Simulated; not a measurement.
Base system: V in the bcc (W type) structure (space group Im-3m, No. 229; a = 2.999 Å; relaxed with 0.1 eV smearing). Axes: x, y, z lie along the cube axes.

Level of theory: PBE, PAW, cutoff 420 eV, without spin-orbit coupling, earlier PAW set.

Modification: uniaxial strain ε_xx = +1.31 %, all other strain components held at zero; the atoms relax in the strained cell.

Problem. Estimate the effect on the energy relative to the base and stress.

Solution. The energy goes up by 1.9 meV/atom; the stress (xx, yy, zz, yz, xz, xy; compression positive) comes out as (-3.3, -1.8, -1.8, 0.0, 0.0, 0.0) GPa.

No phonon test of stability was made. Starting moments died away, wholly or in part, for the base; another magnetic solution may exist. The final runs are not spin-polarised.
